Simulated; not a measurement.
Consider the energy of configuration A over configuration B. The value is E(A) − E(B).

Cell A: a sheet of composition Al18RhH7N18 laid out as a (111) plane of AlN (zinc blende, F-43m), 44 atoms, hexagonal cell of 9.34 Å (75.5 Å²), symmetry P1 within 0.02 Å, 6.2 Å thick under 15 Å of vacuum, in-plane vectors held at the crystal's; planes from bottom to top: H7 | Al9N9 × 2 | Rh, its two faces unlike (dipole correction applied); added, foreign or displaced atoms, above the top plane and below the bottom plane and within the planes: NH bound through N to 3 Al at 1.90–1.93 Å; NH bound through N to 3 Al at 1.92 Å; NH bound through N to 3 Al at 1.91 Å; N bound to 4 Al at 1.84–2.10 Å; NH bound through N to 3 Al at 1.91–1.94 Å; NH bound through N to 3 Al at 1.92–1.96 Å and others; a model cell; spin state with PBE: run without spin, k-point mesh 3×3×1.
```yaml
crystal:
  lattice:
    - [9.33913, 0.00000, 0.00000]
    - [-4.66957, 8.08793, 0.00000]
    - [0.00000, 0.00000, 21.62934]
  atoms:
    - { symbol: N, position: [0.00216, 0.00128, 0.41918] }
    - { symbol: Al, position: [0.11306, 0.22474, 0.45079] }
    - { symbol: N, position: [0.11361, 0.22733, 0.53750] }
    - { symbol: Al, position: [0.98085, 0.00075, 0.56822] }
    - { symbol: N, position: [0.00023, 0.33190, 0.41715] }
    - { symbol: Al, position: [0.11504, 0.55977, 0.44191] }
    - { symbol: N, position: [0.12461, 0.56663, 0.52690] }
    - { symbol: Al, position: [0.00613, 0.35018, 0.56912] }
    - { symbol: N, position: [0.99715, 0.66883, 0.41710] }
    - { symbol: Al, position: [0.10028, 0.88258, 0.45539] }
    - { symbol: N, position: [0.09846, 0.88274, 0.54585] }
    - { symbol: Al, position: [0.99687, 0.64864, 0.56934] }
    - { symbol: N, position: [0.32516, 0.99289, 0.44327] }
    - { symbol: Al, position: [0.43865, 0.22116, 0.44839] }
    - { symbol: N, position: [0.43990, 0.22792, 0.54087] }
    - { symbol: Al, position: [0.33219, 0.99770, 0.54037] }
    - { symbol: N, position: [0.32415, 0.32025, 0.40883] }
    - { symbol: Al, position: [0.44289, 0.55218, 0.42545] }
    - { symbol: N, position: [0.44516, 0.55224, 0.50815] }
    - { symbol: Al, position: [0.34574, 0.36234, 0.56473] }
    - { symbol: N, position: [0.33261, 0.67310, 0.40573] }
    - { symbol: Al, position: [0.44462, 0.88476, 0.44964] }
    - { symbol: N, position: [0.45710, 0.88891, 0.53918] }
    - { symbol: Al, position: [0.34835, 0.65570, 0.55989] }
    - { symbol: N, position: [0.66331, 0.99897, 0.41492] }
    - { symbol: Al, position: [0.77679, 0.21984, 0.44717] }
    - { symbol: N, position: [0.78387, 0.21810, 0.53516] }
    - { symbol: Al, position: [0.68558, 0.99436, 0.56770] }
    - { symbol: N, position: [0.66283, 0.33076, 0.43581] }
    - { symbol: Al, position: [0.77296, 0.55606, 0.44481] }
    - { symbol: N, position: [0.78145, 0.56613, 0.53333] }
    - { symbol: Al, position: [0.66974, 0.33614, 0.53809] }
    - { symbol: N, position: [0.67159, 0.66664, 0.40247] }
    - { symbol: Al, position: [0.77345, 0.88301, 0.43951] }
    - { symbol: N, position: [0.77450, 0.87799, 0.52419] }
    - { symbol: Al, position: [0.64404, 0.65665, 0.55927] }
    - { symbol: H, position: [0.02543, 0.00724, 0.37244] }
    - { symbol: H, position: [0.99987, 0.32313, 0.36969] }
    - { symbol: H, position: [0.00258, 0.68662, 0.37003] }
    - { symbol: H, position: [0.30479, 0.28154, 0.36355] }
    - { symbol: H, position: [0.32860, 0.70024, 0.35985] }
    - { symbol: H, position: [0.65204, 0.00258, 0.36773] }
    - { symbol: H, position: [0.69681, 0.67137, 0.35599] }
    - { symbol: Rh, position: [0.44923, 0.57035, 0.64444] }
```

Cell B: a sheet of composition Al18RhH7N18 laid out as a (111) plane of AlN (zinc blende, F-43m), 44 atoms, hexagonal cell of 9.34 Å (75.5 Å²), symmetry P1 within 0.02 Å, 6.3 Å thick under 15 Å of vacuum, in-plane vectors held at the crystal's; planes from bottom to top: H7 | Al9N9 × 2 | Rh, its two faces unlike (dipole correction applied); added, foreign or displaced atoms, above the top plane and below the bottom plane and within the planes: two times NH bound through N to 3 Al at 1.91–1.93 Å; NH bound through N to 3 Al at 1.91–1.95 Å; NH bound through N to 3 Al at 1.92–1.94 Å; N bound to 4 Al at 1.84–2.03 Å; NH bound through N to 3 Al at 1.90–1.95 Å; NH bound through N to 3 Al at 1.89–1.95 Å and others; a model cell; spin state with PBE: run without spin, k-point mesh 3×3×1.
```yaml
crystal:
  lattice:
    - [9.33913, 0.00000, 0.00000]
    - [-4.66957, 8.08793, 0.00000]
    - [0.00000, 0.00000, 21.54815]
  atoms:
    - { symbol: N, position: [0.99652, 0.99234, 0.41689] }
    - { symbol: Al, position: [0.10656, 0.21618, 0.44550] }
    - { symbol: N, position: [0.10971, 0.21933, 0.53147] }
    - { symbol: Al, position: [0.97691, 0.00006, 0.56752] }
    - { symbol: N, position: [0.99303, 0.32914, 0.42027] }
    - { symbol: Al, position: [0.10139, 0.55242, 0.45072] }
    - { symbol: N, position: [0.10291, 0.55556, 0.53804] }
    - { symbol: Al, position: [0.99671, 0.32526, 0.56640] }
    - { symbol: N, position: [0.00403, 0.66785, 0.41159] }
    - { symbol: Al, position: [0.09805, 0.87758, 0.45453] }
    - { symbol: N, position: [0.09450, 0.88582, 0.54513] }
    - { symbol: Al, position: [0.96683, 0.65309, 0.56706] }
    - { symbol: N, position: [0.32651, 0.99029, 0.44829] }
    - { symbol: Al, position: [0.44931, 0.22186, 0.44811] }
    - { symbol: N, position: [0.44280, 0.23355, 0.54177] }
    - { symbol: Al, position: [0.32879, 0.00102, 0.54250] }
    - { symbol: N, position: [0.32722, 0.32423, 0.41507] }
    - { symbol: Al, position: [0.44329, 0.55064, 0.43984] }
    - { symbol: N, position: [0.44979, 0.55992, 0.52532] }
    - { symbol: Al, position: [0.33130, 0.35010, 0.56527] }
    - { symbol: N, position: [0.32584, 0.66332, 0.42038] }
    - { symbol: Al, position: [0.44207, 0.87960, 0.45758] }
    - { symbol: N, position: [0.44651, 0.88015, 0.54937] }
    - { symbol: Al, position: [0.32617, 0.64227, 0.56935] }
    - { symbol: N, position: [0.65684, 0.99325, 0.42049] }
    - { symbol: Al, position: [0.76327, 0.22284, 0.44712] }
    - { symbol: N, position: [0.77149, 0.22459, 0.53604] }
    - { symbol: Al, position: [0.68409, 0.00402, 0.56734] }
    - { symbol: N, position: [0.65303, 0.31673, 0.41075] }
    - { symbol: Al, position: [0.76770, 0.53886, 0.42719] }
    - { symbol: N, position: [0.78182, 0.56139, 0.51086] }
    - { symbol: Al, position: [0.67535, 0.36166, 0.56224] }
    - { symbol: N, position: [0.65914, 0.66304, 0.40266] }
    - { symbol: Al, position: [0.76935, 0.87802, 0.44096] }
    - { symbol: N, position: [0.76806, 0.87905, 0.52670] }
    - { symbol: Al, position: [0.67426, 0.65465, 0.55722] }
    - { symbol: H, position: [0.00933, 0.98666, 0.36970] }
    - { symbol: H, position: [0.98870, 0.33569, 0.37266] }
    - { symbol: H, position: [0.04416, 0.69232, 0.36631] }
    - { symbol: H, position: [0.33435, 0.31462, 0.36775] }
    - { symbol: H, position: [0.32210, 0.68347, 0.37360] }
    - { symbol: H, position: [0.63630, 0.99968, 0.37391] }
    - { symbol: H, position: [0.65060, 0.67109, 0.35534] }
    - { symbol: Rh, position: [0.75888, 0.55787, 0.64684] }
```

Plane-wave PAW calculations with the program, its PAW set soft_1, cutoff 420 eV, 500 eV for r2SCAN. The structures are at rest with PBE, within the held lattices; other levels are single points on them. HSE06 runs on coarser k-point meshes, mended by the PBE difference between the two meshes. Neutral cells; Fermi-Dirac smearing of at most 0.05 eV in the solids, energies taken to zero width. The lattices are those relaxed with PBE or held as stated, so at other levels the solids can be strained, which adds to the spread. Larger cells are relaxed from a start prepared with the learned potential CHGNet, on a coarser mesh till forces fall under 0.03 eV/Å, which some starts already meet. A dispersion term (D3(BJ), or D4 for r2SCAN) was computed beside these levels and is taken off wherever the name lacks it. Space groups of crystals are read within 0.01 Å. Nuclei at rest; no vibrational terms. No structure search was made; lower ones may exist. No Hubbard U is applied. Values are for these cell sizes.

Task: Predict the value from r2SCAN.

Result: -0.16 eV for A less B, so A lies lower.

Task: List the value at the remaining levels and say how far they part.

Result: 
| Functional | value (eV) | less r2SCAN |
|---|---|---|
| PBE | -0.16 | 0.00 |
| HSE06 | -0.19 | -0.03 |

The levels shown span only 0.03 eV, too little to tell them apart.
